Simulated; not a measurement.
A bare Ru wire along [0001], 13 atoms a period, stretched and compressed along its axis from its relaxed period of 4.212 Å, atoms relaxed at each length.

Method: PBE (plane waves to 420 eV, PAW). Mesh 1×1×14. No spin polarisation, so a magnetic state wasn't tested. Isolated but for its images some 11 Å away. An idealised model, cut from the bulk lattice. It keeps the symmetry and period of its start, so it need not be a minimum against all distortions. Buckling under compression is shut out by symmetry and the short period. Energies are free energies at a Fermi–Dirac width of 0.05 eV, from the unstrained cell.

```tsv
strain (%)	energy (meV a period)	axial force (nN)
-3.0	+106	-2.82
-1.5	+25	-1.34
0.0	0	+0.01
+1.5	+25	+1.26
+3.0	+100	+2.52
+6.0	+388	+4.64
```

The slope of the force at zero strain is 87 nN.
